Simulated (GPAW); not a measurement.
Short convergence ladders for a (001) slab of BN (cut from a parent of space group no. 194; 4 atoms in the cell)

```xyz
4
Lattice="2.4915 0.0000 0.0000 -1.2457 2.1577 0.0000 0.0000 0.0000 17.3134" Properties=species:S:1:pos:R:3 pbc="T T T"
B      1.2457     0.7192     7.0000
B      0.0000     1.4385    10.3134
N      0.0000     1.4385     7.0000
N      1.2457     0.7192    10.3134
```

Base method: PBE, GPAW PAW datasets PBE (gpaw-data 1.0.1) (plane waves; GPAW).

Base settings: mode = pw; ecut = 900 eV; xc = PBE; kpts = 5 5 1; mesh shift (steps) = 0 0 0; occupations.name = fermi-dirac; occupations.width = 0.01 eV; nbands = -10; convergence.density = 1e-05 e/electron; convergence.energy = 1e-05 eV/electron.

The count of work is k-points × plane waves × bands × iterations; it is no time. Core times come from one kind of shared machine, to one figure; runs under 30 s give none.

**The vacuum**

In this ladder: nbands = -6; convergence.bands = -4. There is one k-point along the surface normal throughout. At small vacuum, where the slab's images overlap, the energy differences therefore include a k-sampling error along that axis and aren't the images' interaction alone.

The mesh stays at the base's, so the ladder's end is converged at best in this setting alone.

Only quantities that move along the ladder and can be compared are tabulated.

```csv
vacuum between outermost atoms (Å),free energy less the last step's (meV/atom),largest difference of a force vector from the last step's (eV/Å),count of work / last
3.0,50.56,0.194,0.15
4.0,10.73,0.009,0.17
5.0,2.72,0.004,0.21
6.0,0.67,0.002,0.27
7.0,0.14,0.002,0.34
8.0,0.01,0.002,0.32
10.0,-0.02,0.001,0.44
12.0,0.01,0.002,0.46
14.0,-0.01,0.002,0.65
17.0,0.00,0.001,0.59
20.0,0.00,0.001,0.62
25.0,0.01,0.001,0.73
30.0,0.00,0.000,1.0
```

Smallest vacuum between outermost atoms (Å) that holds the forces within 0.02 eV/Å of the last step, with all finer ones: 4.0, at 0.17 of the last step's count of work; the step before is off by 0.19 eV/Å.

Smallest vacuum between outermost atoms (Å) that holds the free energy within 0.5 meV/atom of the last step, with all finer ones: 7.0, at 0.34 of the last step's count of work; the step before is off by 0.67 meV/atom.

**The k-point mesh**

Moved along: nbands, convergence.bands.

Only quantities that move along the ladder and can be compared are tabulated.

| kpts | free energy less the last step's (meV/atom) | count of work / last | core time / last (rough) |
|---|---|---|---|
| 3 3 1 | 49.37 | 0.029 | – |
| 4 4 1 | 8.86 | 0.058 | 0.1 |
| 5 5 1 | 3.62 | 0.068 | – |
| 6 6 1 | 0.08 | 0.085 | 0.2 |
| 7 7 1 | 0.13 | 0.11 | 0.1 |
| 8 8 1 | 0.02 | 0.086 | 0.2 |
| 9 9 1 | 0.01 | 0.14 | 0.1 |
| 11 11 1 | 0.00 | 0.17 | 0.2 |
| 13 13 1 | 0.00 | 0.21 | 0.2 |
| 15 15 1 | -0.01 | 0.28 | 0.4 |
| 18 18 1 | 0.00 | 0.30 | 0.2 |
| 21 21 1 | 0.00 | 0.62 | 0.5 |
| 24 24 1 | 0.00 | 0.79 | 0.8 |
| 28 28 1 | 0.00 | 1.0 | 1 |

Coarsest kpts that holds the free energy within 5 meV/atom of the last step, with all finer ones: 5 5 1, at 0.068 of the last step's count of work; the step before is off by 8.9 meV/atom.

**The plane-wave cutoff**

Moved along: nbands, convergence.bands.

The mesh stays at the base's, so the ladder's end is converged at best in this setting alone.

Only quantities that move along the ladder and can be compared are tabulated.

| ecut | free energy less the last step's (meV/atom) | largest difference of a force vector from the last step's (eV/Å) | count of work / last |
|---|---|---|---|
| 450 eV | 583.10 | 0.040 | 0.16 |
| 540 eV | 201.33 | 0.030 | 0.23 |
| 630 eV | 69.49 | 0.011 | 0.25 |
| 765 eV | 14.58 | 0.003 | 0.33 |
| 900 eV | 3.99 | 0.001 | 0.56 |
| 1080 eV | 1.53 | 0.001 | 0.55 |
| 1350 eV | 0.36 | 0.002 | 0.62 |
| 1800 eV | 0.00 | 0.000 | 1.0 |

Coarsest ecut that holds the free energy within 2 meV/atom of the last step, with all finer ones: 1080 eV; the step before is off by 4.0 meV/atom.

Coarsest ecut that holds the forces within 0.005 eV/Å of the last step, with all finer ones: 765 eV, at 0.33 of the last step's count of work; the step before is off by 0.011 eV/Å.

On the base run: the starting cell has typed, rounded lattice constants, without a prior relaxation at this level. The slab is cut from that crystal, and its faces are unrelaxed. Its lattice was rescaled by up to half a per cent. Spin polarisation is off, which suits these two intact hexagonal BN layers: the cut between layers breaks no covalent bonds.
